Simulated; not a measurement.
**LiH with two functionals, biaxial strain +1.80 %, plane normal [001], relaxed out of plane**

Consider LiH in the rock salt structure (space group Fm-3m, No. 225; a = 4.007 Å). Axes: x, y, z lie along the cube axes.

(Cell as relaxed with PBE.)

Levels (PAW): PBE (420 eV, no SOC); r2SCAN (500 eV, no SOC).

Each level relaxes its own structure.

```tsv
base	PBE	r2SCAN
volume per atom	8.04 Å³	8.03 Å³
lattice parameter a	4.007 Å	4.005 Å
band gap	2.98 eV	3.63 eV
```

The change: tensile biaxial strain of 1.80 % in the plane normal to [001], as in epitaxy on a mismatched substrate; the out-of-plane cell vector and the atoms relax.

| quantity | PBE | r2SCAN |
|---|---|---|
| band gap | 2.79 eV | ___ |
| out-of-plane strain | -0.58 % | ___ |
| electron mass | 0.12 mₑ along k, 0.86 mₑ across (at X) | ___ |

### Question
Given the PBE results, estimate those of r2SCAN.

### Answer

- band gap, r2SCAN: 3.42 eV
- out-of-plane strain, r2SCAN: -0.55 %
- electron mass, r2SCAN: 0.13 mₑ along k, 0.98 mₑ across (at X)

PBE's band gap lies 0.637 eV below r2SCAN's. Neither level is exact; r2SCAN is the comparison here, not a measurement.

Masses are band curvatures over ±0.01 Å⁻¹ around the edge. Along k means along the line from Γ to the band edge. Semilocal Kohn–Sham gaps tend to fall short of experiment. No phonon test of stability was made.
